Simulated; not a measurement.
Start of a relaxation of hcp Ti (0 0 1) on alpha cristobalite (1 0 1), one O vacancy in the substrate about 2 Å from each interface (film strained to the substrate, started from cuts of the bulks and a machine-learned relaxation), prepared with a machine-learned potential:

```yaml
crystal:
  lattice:
    - [8.73100, 0.00000, -0.04781]
    - [0.00000, 5.08305, 0.00481]
    - [-0.13774, 0.02315, 23.80325]
  atoms:
    - { symbol: Si, position: [0.93019, 0.77138, 0.07015] }
    - { symbol: Si, position: [0.47982, 0.14974, 0.04391] }
    - { symbol: Si, position: [0.46151, 0.32720, 0.19564] }
    - { symbol: Si, position: [0.26605, 0.70196, 0.03290] }
    - { symbol: O, position: [0.10022, 0.63146, 0.06805] }
    - { symbol: O, position: [0.79390, 0.61007, 0.03526] }
    - { symbol: O, position: [0.92439, 0.05245, 0.03436] }
    - { symbol: O, position: [0.33494, 0.96008, 0.06901] }
    - { symbol: O, position: [0.88696, 0.81261, 0.13589] }
    - { symbol: O, position: [0.39194, 0.45498, 0.05062] }
    - { symbol: O, position: [0.28057, 0.24612, 0.20248] }
    - { symbol: Si, position: [0.59901, 0.82045, 0.25594] }
    - { symbol: Si, position: [0.11886, 0.24194, 0.23432] }
    - { symbol: Si, position: [0.12782, 0.32912, 0.36792] }
    - { symbol: Si, position: [0.92715, 0.74004, 0.20121] }
    - { symbol: O, position: [0.77254, 0.74259, 0.23803] }
    - { symbol: O, position: [0.47814, 0.60966, 0.22958] }
    - { symbol: O, position: [0.14183, 0.31624, 0.30009] }
    - { symbol: O, position: [0.55958, 0.11655, 0.23498] }
    - { symbol: O, position: [0.04680, 0.94840, 0.22869] }
    - { symbol: O, position: [0.59043, 0.81721, 0.32386] }
    - { symbol: O, position: [0.00036, 0.44724, 0.20438] }
    - { symbol: O, position: [0.95186, 0.25885, 0.38357] }
    - { symbol: Si, position: [0.26463, 0.83266, 0.42889] }
    - { symbol: Si, position: [0.80024, 0.24560, 0.42210] }
    - { symbol: Si, position: [0.77939, 0.27082, 0.55006] }
    - { symbol: Si, position: [0.60900, 0.74783, 0.39008] }
    - { symbol: O, position: [0.44662, 0.76215, 0.42135] }
    - { symbol: O, position: [0.16865, 0.62594, 0.38775] }
    - { symbol: O, position: [0.84626, 0.31892, 0.48734] }
    - { symbol: O, position: [0.24432, 0.12066, 0.39735] }
    - { symbol: O, position: [0.73080, 0.95026, 0.41930] }
    - { symbol: O, position: [0.67529, 0.45072, 0.39727] }
    - { symbol: O, position: [0.60506, 0.15803, 0.54195] }
    - { symbol: Si, position: [0.44943, 0.15191, 0.58462] }
    - { symbol: Si, position: [0.23891, 0.60878, 0.58536] }
    - { symbol: O, position: [0.77596, 0.53621, 0.59045] }
    - { symbol: O, position: [0.89136, 0.07817, 0.58857] }
    - { symbol: O, position: [0.39065, 0.83357, 0.57277] }
    - { symbol: O, position: [0.31984, 0.34425, 0.55238] }
    - { symbol: Ti, position: [0.64494, 0.32100, 0.65834] }
    - { symbol: Ti, position: [0.30070, 0.31416, 0.67368] }
    - { symbol: Ti, position: [0.46450, 0.80152, 0.66578] }
    - { symbol: Ti, position: [0.98049, 0.33084, 0.64903] }
    - { symbol: Ti, position: [0.12470, 0.82026, 0.67337] }
    - { symbol: Ti, position: [0.81297, 0.82110, 0.64589] }
    - { symbol: Ti, position: [0.49484, 0.49025, 0.76160] }
    - { symbol: Ti, position: [0.14302, 0.48809, 0.76325] }
    - { symbol: Ti, position: [0.32195, 0.97912, 0.76401] }
    - { symbol: Ti, position: [0.82277, 0.51673, 0.75108] }
    - { symbol: Ti, position: [0.96884, 0.01382, 0.75825] }
    - { symbol: Ti, position: [0.65249, 0.99704, 0.75590] }
    - { symbol: Ti, position: [0.65503, 0.30217, 0.86633] }
    - { symbol: Ti, position: [0.32950, 0.33695, 0.85672] }
    - { symbol: Ti, position: [0.50765, 0.80915, 0.86141] }
    - { symbol: Ti, position: [0.97766, 0.32987, 0.85838] }
    - { symbol: Ti, position: [0.15278, 0.84471, 0.85675] }
    - { symbol: Ti, position: [0.82387, 0.82495, 0.87040] }
    - { symbol: Ti, position: [0.50511, 0.50040, 0.96244] }
    - { symbol: Ti, position: [0.16803, 0.49651, 0.94452] }
    - { symbol: Ti, position: [0.35372, 0.99650, 0.94714] }
    - { symbol: Ti, position: [0.83144, 0.46175, 0.96038] }
    - { symbol: Ti, position: [0.02253, 0.99417, 0.96083] }
    - { symbol: Ti, position: [0.69846, 0.96053, 0.98575] }
```

These are PBE (plane waves to 420 eV, PAW) values and carry that method's errors. Spin–orbit coupling is left out; the runs are not spin-polarised. Its k-point mesh 3×5×1, Fermi–Dirac width 0.05 eV.

Held fixed: cell quantities a, b, gamma; free forces relaxed under 0.04 eV/Å.

Task: What does it relax into, and how much energy is released?

Result: The energy falls by 6.903 eV, and the end has space group P1.

```yaml
crystal:
  lattice:
    - [8.72161, 0.00381, -0.40757]
    - [0.00256, 5.08201, 0.10291]
    - [-1.12667, 0.48388, 22.28857]
  atoms:
    - { symbol: Si, position: [0.89320, 0.84851, 0.08017] }
    - { symbol: Si, position: [0.41122, 0.27217, 0.07335] }
    - { symbol: Si, position: [0.43663, 0.33541, 0.18104] }
    - { symbol: Si, position: [0.19849, 0.76803, 0.05423] }
    - { symbol: O, position: [0.07469, 0.80708, 0.10461] }
    - { symbol: O, position: [0.78858, 0.63839, 0.03800] }
    - { symbol: O, position: [0.88903, 0.09291, 0.02753] }
    - { symbol: O, position: [0.36033, 0.93959, 0.07517] }
    - { symbol: O, position: [0.81775, 0.87668, 0.14361] }
    - { symbol: O, position: [0.23661, 0.44001, 0.06553] }
    - { symbol: O, position: [0.26115, 0.28522, 0.19941] }
    - { symbol: Si, position: [0.58098, 0.82996, 0.24663] }
    - { symbol: Si, position: [0.11249, 0.27716, 0.23794] }
    - { symbol: Si, position: [0.10818, 0.30402, 0.37477] }
    - { symbol: Si, position: [0.90287, 0.78210, 0.21089] }
    - { symbol: O, position: [0.76512, 0.76484, 0.25510] }
    - { symbol: O, position: [0.48853, 0.63125, 0.20065] }
    - { symbol: O, position: [0.17158, 0.32221, 0.30840] }
    - { symbol: O, position: [0.55681, 0.12887, 0.21855] }
    - { symbol: O, position: [0.03380, 0.98817, 0.23446] }
    - { symbol: O, position: [0.51719, 0.81479, 0.31291] }
    - { symbol: O, position: [0.98310, 0.49312, 0.21054] }
    - { symbol: O, position: [0.92457, 0.23736, 0.36569] }
    - { symbol: Si, position: [0.25303, 0.78408, 0.44060] }
    - { symbol: Si, position: [0.78643, 0.23756, 0.40978] }
    - { symbol: Si, position: [0.79813, 0.26436, 0.54072] }
    - { symbol: Si, position: [0.57637, 0.74258, 0.38329] }
    - { symbol: O, position: [0.42794, 0.73551, 0.42202] }
    - { symbol: O, position: [0.13088, 0.58987, 0.40444] }
    - { symbol: O, position: [0.87215, 0.30569, 0.47679] }
    - { symbol: O, position: [0.20272, 0.08672, 0.41973] }
    - { symbol: O, position: [0.70560, 0.94906, 0.41053] }
    - { symbol: O, position: [0.65556, 0.45287, 0.38640] }
    - { symbol: O, position: [0.61504, 0.23780, 0.51790] }
    - { symbol: Si, position: [0.49399, 0.17992, 0.56936] }
    - { symbol: Si, position: [0.27688, 0.68912, 0.54894] }
    - { symbol: O, position: [0.81428, 0.49326, 0.59161] }
    - { symbol: O, position: [0.89938, 0.03655, 0.58305] }
    - { symbol: O, position: [0.45132, 0.85658, 0.55732] }
    - { symbol: O, position: [0.32958, 0.35608, 0.54880] }
    - { symbol: Ti, position: [0.63870, 0.30698, 0.67165] }
    - { symbol: Ti, position: [0.30912, 0.34774, 0.64676] }
    - { symbol: Ti, position: [0.49309, 0.80579, 0.65308] }
    - { symbol: Ti, position: [0.98059, 0.30172, 0.65189] }
    - { symbol: Ti, position: [0.15348, 0.81179, 0.66057] }
    - { symbol: Ti, position: [0.82341, 0.79590, 0.64652] }
    - { symbol: Ti, position: [0.48454, 0.48475, 0.76428] }
    - { symbol: Ti, position: [0.16956, 0.43631, 0.75420] }
    - { symbol: Ti, position: [0.35538, 0.99156, 0.75390] }
    - { symbol: Ti, position: [0.85431, 0.48063, 0.75775] }
    - { symbol: Ti, position: [0.98807, 0.98044, 0.75953] }
    - { symbol: Ti, position: [0.67373, 0.92528, 0.75935] }
    - { symbol: Ti, position: [0.70373, 0.26655, 0.86520] }
    - { symbol: Ti, position: [0.34512, 0.26485, 0.86527] }
    - { symbol: Ti, position: [0.52051, 0.79713, 0.87067] }
    - { symbol: Ti, position: [0.02273, 0.32767, 0.86608] }
    - { symbol: Ti, position: [0.20780, 0.77332, 0.85618] }
    - { symbol: Ti, position: [0.84120, 0.76755, 0.86891] }
    - { symbol: Ti, position: [0.54467, 0.42172, 0.96610] }
    - { symbol: Ti, position: [0.21724, 0.45898, 0.96782] }
    - { symbol: Ti, position: [0.38120, 0.96334, 0.97561] }
    - { symbol: Ti, position: [0.88098, 0.42933, 0.97515] }
    - { symbol: Ti, position: [0.05420, 0.94280, 0.95264] }
    - { symbol: Ti, position: [0.71371, 0.93681, 0.97015] }
```
